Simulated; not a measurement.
A structure of Bi2(Te,Se)3 alloy cell Bi2SeTe2 (tetradymite start) off equilibrium:

```xyz
20
Lattice="8.6933 0.0000 0.0000 -4.3467 7.5286 0.0000 0.0000 -2.5095 10.0111" Properties=species:S:1:pos:R:3 pbc="T T T"
Bi     0.0000     2.5095     2.0022
Bi    -2.1733     6.2739     2.0022
Bi     4.3467     2.5095     2.0022
Bi     2.1733     6.2739     2.0022
Bi     0.0000     2.5095     8.0089
Bi     2.1733    -1.2548     8.0089
Bi     4.3467     2.5095     8.0089
Bi     6.5200    -1.2548     8.0089
Te     4.3467     5.0191    10.0111
Te     6.5200     3.7643     0.0000
Te     4.3467     0.0000     0.0000
Te     2.1733     3.7643     0.0000
Se     0.0000     0.0000     6.3370
Se    -2.1733     3.7643     6.3370
Se     4.3467     0.0000     6.3370
Se     2.1733     3.7643     6.3370
Te     0.0000     5.0191     3.6741
Te     2.1733     1.2548     3.6741
Te     4.3467     5.0191     3.6741
Te     6.5200     1.2548     3.6741
```

Level of theory: PBE+D3(BJ) (plane waves to 420 eV, PAW). Scalar-relativistic, without spin–orbit coupling. Its k-point mesh 3×3×3, Fermi–Dirac width 0.01 eV.

**Question.** What forces act on the atoms (eV/Å, in the order given), and what is the pressure?

**Answer.** 
```csv
atom,Fx,Fy,Fz
Bi1,0.000,0.000,-0.036
Bi2,0.000,0.000,-0.036
Bi3,0.000,0.000,-0.036
Bi4,0.000,0.000,-0.036
Bi5,0.000,0.000,-0.906
Bi6,0.000,0.000,-0.906
Bi7,0.000,0.000,-0.906
Bi8,0.000,0.000,-0.906
Te9,0.000,0.000,-0.356
Te10,0.000,0.000,-0.356
Te11,0.000,0.000,-0.356
Te12,0.000,0.000,-0.356
Se13,0.000,0.002,0.763
Se14,0.000,0.002,0.763
Se15,0.000,0.002,0.763
Se16,0.000,0.002,0.763
Te17,0.000,-0.002,0.535
Te18,0.000,-0.002,0.535
Te19,0.000,-0.002,0.535
Te20,0.000,-0.002,0.535
```

Pressure: -0.86 GPa.
